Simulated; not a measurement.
Amorphous silicon (Si100)

It comes from a melt-quench run on a machine-learned potential (CHGNet), relaxed afterwards by DFT. The hot cell started wider than the set density and was brought back towards it in steps. It is the lowest in DFT energy of 4 quenches. It is a model cell: composition and starting density were chosen by hand, and all elements were melted together. No dispersion term was used.

The numbers are results of PBE, scalar-relativistic without spin-orbit coupling (plane waves to 420 eV, PAW), not measurements. Geometry, pressure, stress and energy are those of the PBE run. Its sampling: a 2×2×2 Γ-centred mesh; Fermi-Dirac width 0.05 eV; no spin polarisation. The levels at the Fermi energy are partly filled. A closed spacing in one fast-quenched cell at PBE doesn't show the material to be a metal.

The number of atoms in the cell is 100 and the density (held, not predicted) comes out as 2.35 g/cm³. The volume per atom comes out as 19.81 Å³ and the pressure on a 2×2×2 Γ-centred mesh is 1.22 GPa. The largest force and stress component on that mesh (the relaxation ran on one k-point at (1/4, 1/4, 1/4)) is 0.14 eV/Å and 1.4 GPa, the energy relative to silicon (lowest mix at this level among the phases computed, not always the ambient ones) is 0.276 eV/atom and the gap on a 2×2×2 Γ-centred mesh (PBE) is within the smearing (under twice its width).

Cut-offs for bonds: Si-Si 2.68 Å.

```json
{
 "Mean coordination of Si": "4.04 (1 with 3, 94 with 4, 5 with 5)",
 "Mean Si-Si bond": "2.383 Å (spread 0.054 Å, 202 counted)",
 "Bond angle at Si": "mean 108.4°, spread 15.7°"
}
```

Its density started from a set value of 2.35 g/cm³. The quench (nominally 58 K/ps over its main leg) was far faster than any real one, so the model tends to hold more defects than a real film. A cell of this size samples the disorder only roughly. The volume was held where the preparation left it and the shape relaxed, at a PBE pressure of 1.2 GPa. Stress components on the final sampling reach 1.4 GPa. On a 2×2×2 Γ-centred mesh force components of up to 0.14 eV/Å stay, since the relaxation ran on one k-point at (1/4, 1/4, 1/4).
